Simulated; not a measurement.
The parent structure is Re in the hcp (Mg type) structure (space group P6_3/mmc, No. 194; a = 2.776 Å, c = 4.481 Å; relaxed with 0.1 eV smearing). Axes: x lies along a and z along c of the hexagonal cell.

All numbers come from PBE (plane waves to 420 eV, PAW, no SOC).

Strains are applied to the cell and any free atomic positions relax.

One change was made to it. Results:

| quantity | base | after |
|---|---|---|
| energy relative to the base (free energy F) | 0 meV/atom | +2.2 meV/atom |
| band gap | zero | zero |
| pressure (mean of the normal stresses, compression positive) | 0.0 GPa | 0.1 GPa |

Task: Name the change that was made.
A. tensor shear ε_xz = +0.86 %
B. tensor shear ε_xz = +1.43 %
C. tensor shear ε_xz = +0.57 %
D. tensor shear ε_xz = +2.00 %

Result: A, tensor shear ε_xz = +0.86 %. For comparison, the energy relative to the base in the other runs: tensor shear ε_xz = +1.43 % gives +6.1 meV/atom; tensor shear ε_xz = +0.57 % gives +1.0 meV/atom; tensor shear ε_xz = +2.00 % gives +12 meV/atom.

No phonon test of stability was made. All final runs are without spin polarisation.

The program is a code for electronic structure.
